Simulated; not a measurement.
Base system: CdTe in the rock salt structure (space group Fm-3m, No. 225; a = 6.024 Å; a model cell; relaxed with 0.1 eV smearing). Axes: x, y, z lie along the cube axes.

Method: PBE-D3(BJ) (plane waves to 420 eV, PAW, no SOC).

Modification: biaxial strain −4.89 %, plane normal [001], relaxed out of plane (Cartesian); in-plane vectors clamped, the third vector and the atoms free.

Q: How does this affect the in-plane stress?

A: The mean in-plane stress (compression positive) amounts to +7.7 GPa.

Q: What does the calculation give for the out-of-plane strain after the change?

A: The out-of-plane strain amounts to +3.45 %.

No phonon test of stability was made. The base started in Pnma and relaxed to Fm-3m at this level. All final runs are without spin polarisation. This is not the structure that CdTe has at room temperature and ambient pressure.

The program is a code for electronic structure.
